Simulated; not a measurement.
Band structure of a sheet of CdI2 (3 atoms in the cell).

```
CELL_PARAMETERS angstrom
      4.24000     0.00000     0.00000
     -2.12000     3.67195     0.00000
      0.00000     0.00000    17.44736
ATOMIC_POSITIONS crystal
  Cd 0.00030 0.98927 0.50256
  I  0.33322 0.66715 0.59224
  I  0.66648 0.34358 0.40520
```

Method: PBE, PAW files (plane waves).

Settings: basis.ecutwfc = 30.9 Ry; kpoints.mp_grid.grid = 6 6 1; hamiltonian.xc = pbe; hamiltonian.pseudopotentials = {kind: paw} (the program's default PAW files); scf.occupations.method = fermi_dirac; scf.occupations.width = 0.0073 Ry; kpoints.band_path.path = [[0.0, 0.0, 0.0], [0.5, 0.0, 0.0], [0.33333333, 0.33333333, 0.0], [0.0, 0.0, 0.0]]; kpoints.band_path.npoints = 8.

The starting cell was generated: these elements placed on a structure prototype, without a prior relaxation; it need not be a known phase or ordering of this composition. Its atoms were displaced at random. Spin-orbit coupling is off.

**Question.** Predict the gap along the standard path and the places of the band edges.

**Answer.** The gap along the path is 2.60 eV, from Γ to M; the smallest direct gap on it is 2.79 eV.

Levels in eV from the top of the valence band on the path, bands 24 to 31:
```tsv
point	24	25	26	27	28	29	30	31
Γ	-0.48	-0.47	-0.03	0.00	3.00	4.45	5.80	5.98
M	-1.60	-1.53	-0.42	-0.19	2.60	5.15	6.35	6.49
K	-2.42	-2.08	-0.60	-0.50	3.39	6.31	6.48	7.65
```

Keys are those of the program.
